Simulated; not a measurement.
A (111) superlattice of 4 double layers of CdS and 5 of CdSe (both in the zinc blende type), in-plane lattice that of CdS; the cell holds Cd9S4Se5 (CdS and CdSe held in this type, which need not be the stable form). The layers are 13.7 Å (CdS) and 18.5 Å (CdSe) thick, and the averaged potential energy of an electron has a slope of +1.2 MV/cm × e in CdS.

Level of theory: PBE (plane waves to 420 eV, PAW). No spin–orbit coupling. Its k-point mesh 9×9×1, Fermi–Dirac width 0.01 eV.

Task: What slope does periodicity ask of CdSe, and what drop builds up across CdS?

Result: The potential must return over a period, so the slope in CdSe is −(+1.2) × 13.7 / 18.5 = -0.9 MV/cm × e if the steps at the two interfaces cancel; the supercell shows -0.8. The drop across CdS is 0.17 eV.
